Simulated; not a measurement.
The parent structure is Ge in the diamond structure (space group Fd-3m, No. 227; a = 5.762 Å). Axes: x, y, z lie along the cube axes.

Structures relaxed with Kohn–Sham DFT with the PBE functional, run with PAW and 420 eV plane waves, scalar-relativistic without spin-orbit coupling.

Base:

Simulated powder pattern, Cu Kα1, λ = 1.54056 Å (kinematic, ideal powder, no thermal factors, no anomalous dispersion; the 14 strongest lines at most, above 2 %, up to 2θ = 90°):

```csv
2θ (°),I/Imax (%),hkl
26.78,100,(111)
44.44,75,(220)
52.64,46,(311)
64.66,12,(400)
71.29,18,(331)
81.83,24,(422)
88.00,14,(333)
```

It is then changed as follows: the cell is compressed by 2.50 % along z with no lateral relaxation; the atoms relax in the strained cell.

After the change:

Simulated powder pattern, Cu Kα1, λ = 1.54056 Å (kinematic, ideal powder, no thermal factors, no anomalous dispersion; the 14 strongest lines at most, above 2 %, up to 2θ = 90°):

```tsv
2θ (°)	I/Imax (%)	hkl
27.01	100	(111)
44.44	26	(220)
45.04	49	(202)
52.78	31	(311)
53.84	14	(113)
64.66	8.2	(400)
66.52	3.8	(004)
71.40	6.1	(331)
72.30	12	(313)
82.26	16	(422)
83.55	7.9	(224)
88.11	7.0	(511)
88.96	3.4	(333)
```

The indices refer to the base's conventional cell; one index is shown for lines that coincide. The space group is now I4_1/amd (No. 141).

Stability against distortions was not tested.
